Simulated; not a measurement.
Consider a 16-atom cell of (Mg,Zn)Te started in the wurtzite structure, site fractions Mg 0.750, Zn 0.250, short-range order -0.11 among the nearest mixed sites (0 is random, a negative value favours unlike neighbours), space group Cc at the end. Its start:

```
CELL_PARAMETERS angstrom
     -4.53977     0.00000    -7.44398
      4.54159     0.00000    -7.44510
      4.54068    -7.86640    -0.00056
ATOMIC_POSITIONS crystal
  Mg 0.92119 0.57973 0.33892
  Mg 0.41276 0.07845 0.33656
  Zn 0.91453 0.58212 0.83030
  Mg 0.41147 0.08635 0.82846
  Mg 0.83227 0.16865 0.16108
  Mg 0.32620 0.66501 0.16344
  Mg 0.83301 0.16481 0.67154
  Zn 0.33423 0.66242 0.66970
  Te 0.72840 0.39544 0.33415
  Te 0.23006 0.88498 0.34327
  Te 0.72340 0.40952 0.82712
  Te 0.23193 0.88968 0.82870
  Te 0.13679 0.47825 0.15673
  Te 0.64425 0.97959 0.16585
  Te 0.14628 0.48664 0.67288
  Te 0.65324 0.96838 0.67130
```

Methods: PBE (plane waves to 420 eV, PAW); PBE with spin-orbit coupling (plane waves to 420 eV, PAW); HSE06 (plane waves to 420 eV, PAW). Geometries and values that name no level are of the first. Values not marked SOC have no spin–orbit coupling. Its k-point mesh 5×5×4, Fermi–Dirac width 0.01 eV. HSE06 ran on meshes of its own (3×3×3); its edges and gaps are taken over the mesh and over extra points off it, mostly where PBE has its edges.

Task: Predict the alloy's volume, bond lengths and gap.

Result: 
```
Quantity                                                                                          Value
---------------------------------------------------------  --------------------------------------------
volume per atom                                                                                33.20 Å³
Mg–Te bonds (within 1.22 times the sum of covalent radii)  2.810 Å on average, from 2.789 to 2.831 (24)
Te–Zn bonds (within 1.22 times the sum of covalent radii)   2.708 Å on average, from 2.696 to 2.720 (8)
PBE gap over the mesh and listed points off it                                                  1.82 eV
HSE06 gap (3×3×3 mesh)                                                                          2.70 eV
PBE+SOC gap over the mesh and listed points off it                                              1.56 eV
```
